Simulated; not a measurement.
# Pressure series in RuSi

Take RuSi (space group P2_13, No. 198; a = 4.736 Å) as the base.

Cell and atoms are relaxed at each pressure.

Levels (PAW): PBE (420 eV, scalar-relativistic without spin-orbit coupling); r2SCAN (500 eV, spin-orbit coupling left out).

The base cell above is that of PBE; each level relaxes its own structures.

```csv
case,"shortest interatomic distance, PBE","shortest interatomic distance, r2SCAN"
pressure −2 GPa,2.396 Å,[?]
pressure −1 GPa,2.394 Å,2.380 Å
pressure 3 GPa,2.387 Å,[?]
pressure 7 GPa,2.380 Å,2.367 Å
pressure 15 GPa,2.367 Å,2.354 Å
pressure 30 GPa,2.345 Å,[?]
pressure 50 GPa,2.318 Å,[?]
pressure 75 GPa,2.288 Å,2.278 Å
pressure 100 GPa,2.261 Å,2.252 Å
```

Problem. Complete the table.

Solution. 
- pressure −2 GPa, shortest interatomic distance, r2SCAN: 2.381 Å
- pressure 3 GPa, shortest interatomic distance, r2SCAN: 2.373 Å
- pressure 30 GPa, shortest interatomic distance, r2SCAN: 2.333 Å
- pressure 50 GPa, shortest interatomic distance, r2SCAN: 2.307 Å

PBE lies above r2SCAN in every row, by about 0.014 Å near zero pressure and 0.009 Å at 100 GPa. They put the cases in the same order.

Load acts through the strain it causes; cell and atoms are relaxed under it. Stability against distortions was not tested. Competing high-pressure phases were not computed.
